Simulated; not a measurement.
Cell and atoms of molten Al$_{30}$O$_{33}$N$_{8}$: The frame is taken from the liquid, at a set temperature of 3200 K (mean kinetic temperature of the stretch 3036 K), run with the CHGNet potential and a short-range wall. O and N atoms were pushed apart under 1.9 Å during the dynamics, to hinder bonds among them. The volume is set by the preparation, not predicted. It is a model cell: composition and starting density were chosen by hand, and all elements were melted together. The stretch lasted under a few ps.

```
Al30N8O33
1.0
    9.44238     0.00000     0.00000
    0.00000     9.44238     0.00000
    0.00000     0.00000     9.44238
Al O N
30 33 8
Cartesian
  7.57413   7.57896   8.30574
  3.55090   8.57824   2.95095
  5.38297   2.82174   8.25242
  6.42488   7.85575   1.74525
  3.97377   5.07491   7.42778
  2.61088   0.31212   5.77947
  2.91364   7.39053   6.58092
  8.12785   2.92249   3.32090
  3.42077   7.26565   0.61427
  2.30716   2.95338   7.61911
  7.03937   5.30958   6.58959
  8.14551   4.29695   9.35596
  7.91753   6.06687   3.76979
  7.63645   9.14360   5.06248
  1.02184   5.75683   7.45216
  6.14352   4.02510   2.05431
  8.06237   0.09630   0.48665
  1.40344   0.90112   0.46694
  5.45422   7.77898   5.62641
  0.42866   4.66129   5.16218
  3.51000   3.72711   1.35510
  1.29990   4.99354   1.59909
  5.12356   8.75499   8.49717
  7.69190   1.95634   7.26778
  5.85814   1.02942   2.99403
  0.66168   0.91123   3.44741
  9.38375   7.69434   1.51839
  3.38622   2.33052   4.32226
  0.35554   0.03244   7.06236
  2.97719   5.55114   4.11284
  4.61954   0.01578   2.28702
  5.19513   7.54616   0.46826
  2.05807   2.65327   0.82173
  6.75493   0.83862   1.52014
  5.09731   5.54144   6.52783
  8.52077   2.90489   8.52544
  0.49274   2.80319   3.79698
  8.91135   6.19917   5.87214
  2.89122   3.78634   3.24239
  8.18617   4.43815   4.23201
  2.91372   2.26773   5.92218
  3.49968   7.34263   3.93821
  9.40379   8.03863   8.03687
  5.09076   2.79065   3.48142
  3.07282   5.68896   1.33645
  6.07381   9.13417   4.38918
  1.13757   5.46555   3.25945
  6.24797   7.86131   7.34057
  0.67538   5.73192   0.11043
  7.55248   5.52003   8.32987
  7.70452   0.07625   7.40804
  6.99289   7.00749   4.91779
  8.36680   3.98634   1.72950
  6.37853   3.39626   7.05613
  9.16266   7.20977   3.04986
  9.19977   0.11015   5.38312
  3.28464   6.52886   8.08257
  0.74247   3.84637   6.81840
  1.63777   8.51155   6.02263
  6.02206   3.48700   0.47984
  5.88379   1.22571   8.41549
  7.50946   1.47156   4.22419
  1.50020   1.13219   7.95836
  7.78588   7.63137   0.57793
  2.21197   8.58109   0.98118
  3.68587   3.66386   8.54580
  4.15981   9.07046   6.80276
  6.45561   5.68642   2.84223
  2.65348   5.76060   5.77557
  2.58729   0.74711   3.91570
  9.40062   0.47649   1.49229
```

These are PBE, scalar-relativistic without spin-orbit coupling (plane waves to 420 eV, PAW) values and carry that method's errors. Sampling: the zone centre alone; Fermi-Dirac width 0.1 eV; no spin polarisation.

What static pressure (without the ions' kinetic part) does the frame have on this sampling and cutoff?

-0.64 GPa

Predict the force on each atom.


| atom | Fx | Fy | Fz |
|---|---|---|---|
| Al1 | 4.59 | -2.54 | -1.95 |
| Al2 | -7.60 | 2.81 | 0.32 |
| Al3 | -1.94 | 0.20 | 3.63 |
| Al4 | -1.76 | -1.69 | 1.22 |
| Al5 | -5.86 | -1.44 | 2.89 |
| Al6 | 5.11 | 4.58 | -0.90 |
| Al7 | 0.78 | 1.86 | -0.59 |
| Al8 | 4.00 | -0.05 | 1.10 |
| Al9 | -1.74 | -1.24 | -1.97 |
| Al10 | -2.44 | -2.70 | -1.78 |
| Al11 | -1.07 | -0.26 | -0.28 |
| Al12 | 0.15 | -0.19 | 2.52 |
| Al13 | 1.10 | 1.80 | -0.36 |
| Al14 | -0.69 | 0.19 | -0.47 |
| Al15 | -1.94 | 0.29 | 0.43 |
| Al16 | 0.68 | 2.30 | 2.12 |
| Al17 | -2.97 | 2.59 | 0.14 |
| Al18 | 2.30 | -0.12 | 0.11 |
| Al19 | 0.05 | 0.64 | 0.22 |
| Al20 | -0.55 | -0.33 | -2.41 |
| Al21 | -1.51 | -0.37 | -1.05 |
| Al22 | -0.45 | -0.03 | 0.49 |
| Al23 | 0.04 | 2.94 | -3.22 |
| Al24 | -2.36 | 0.47 | 2.16 |
| Al25 | 0.67 | 0.44 | 1.96 |
| Al26 | 0.87 | 1.89 | 0.66 |
| Al27 | 3.07 | 1.72 | -3.00 |
| Al28 | 0.30 | 1.97 | -3.97 |
| Al29 | -0.78 | -3.14 | 0.17 |
| Al30 | -1.62 | 0.47 | -4.31 |
| O31 | 5.09 | 2.55 | -2.76 |
| O32 | -1.30 | 0.97 | -1.07 |
| O33 | 0.32 | 0.41 | 0.57 |
| O34 | 1.39 | -1.55 | -0.65 |
| O35 | 9.37 | 3.19 | -5.52 |
| O36 | 0.22 | -3.00 | -1.20 |
| O37 | -0.89 | -2.64 | -0.23 |
| O38 | 1.92 | -3.19 | 2.29 |
| O39 | 1.87 | 1.00 | -0.29 |
| O40 | -0.03 | -1.06 | 3.03 |
| O41 | -0.27 | 0.18 | 3.59 |
| O42 | 1.09 | -4.89 | 2.61 |
| O43 | 0.45 | -1.49 | 0.41 |
| O44 | 1.73 | -1.71 | -1.79 |
| O45 | 0.18 | -2.80 | 0.57 |
| O46 | -2.80 | -0.84 | 0.21 |
| O47 | 1.33 | -0.74 | 2.18 |
| O48 | -1.88 | -1.60 | -0.41 |
| O49 | -0.90 | -1.25 | -0.99 |
| O50 | -0.51 | 2.28 | -1.98 |
| O51 | 2.90 | 4.02 | -0.83 |
| O52 | -1.74 | 1.43 | 2.61 |
| O53 | -1.02 | -0.73 | -0.56 |
| O54 | 3.30 | 0.39 | -3.19 |
| O55 | -2.62 | 0.36 | 2.30 |
| O56 | 2.00 | 1.80 | -1.32 |
| O57 | -1.77 | 1.58 | 3.06 |
| O58 | 1.81 | 1.75 | 0.67 |
| O59 | -1.58 | -3.62 | 2.14 |
| O60 | -1.23 | 0.30 | -1.01 |
| O61 | -0.96 | -2.62 | 0.35 |
| O62 | -0.13 | 1.53 | -1.79 |
| O63 | -0.29 | 0.85 | 0.57 |
| N64 | 0.14 | 2.64 | 2.38 |
| N65 | 0.61 | -0.62 | 0.77 |
| N66 | 0.92 | -0.06 | -0.56 |
| N67 | -1.30 | -2.70 | -1.44 |
| N68 | -2.54 | 0.97 | -3.14 |
| N69 | -2.49 | -1.78 | 4.54 |
| N70 | -0.95 | -2.24 | -0.47 |
| N71 | 2.14 | -0.12 | 2.44 |
(forces in eV/Å)
